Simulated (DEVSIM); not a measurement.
System: Cr/ZrO2/p-Ge capacitor, at 300 K.

```
layer (left to right)  material  thickness (nm)  Na (cm⁻³)
---------------------  --------  --------------  ---------
1                          ZrO2            3.20          -
2                            Ge            5400     1.2e16
```

Metal gate on the left, work function 4.5 eV. Fixed charge at the semiconductor interface 1.3e12 cm⁻² (in units of +e); interface traps 5.1e11 cm⁻² eV⁻¹, uniform in energy, neutral level at 0.7 of the gap above the valence band.

This is a model device: material constants are rounded textbook-type values typed into the input, and sizes, dopings and lifetimes were drawn at random. Values at 300 K.

| parameter | ZrO2 | Ge |
|---|---|---|
| gap (eV) | 5.7 | 0.664 |
| affinity (eV) | 2.6 | 4 |
| permittivity | 25 | 16 |
| Nc (cm⁻³) | - | 1.04e19 |
| Nv (cm⁻³) | - | 6e18 |

Model (solved in DEVSIM): 1D Poisson equation in equilibrium, Boltzmann statistics, complete ionisation; no quantum confinement or tunnelling. Metal contacts follow the ideal Schottky-Mott rule: no Fermi-level pinning, no interface dipoles.

The interface trap density was swept, all else fixed.

| interface trap density (cm^-2 eV^-1) | flat-band voltage (V) | minimum of the low-frequency capacitance (μF/cm²) |
|---|---|---|
| 0 | -0.03 | 0.0824 |
| 1e10 | -0.03 | 0.0840 |
| 1e11 | -0.03 | 0.0980 |
| 3e11 | -0.04 | 0.129 |
| 5.1e11 | -0.04 | 0.161 |
| 1e12 | -0.04 | 0.235 |
| 2e12 | -0.05 | 0.381 |

From the first row to the last the flat-band voltage goes from -0.03 to -0.05. From the first row to the last the minimum of the low-frequency capacitance goes from 0.0824 to 0.381.
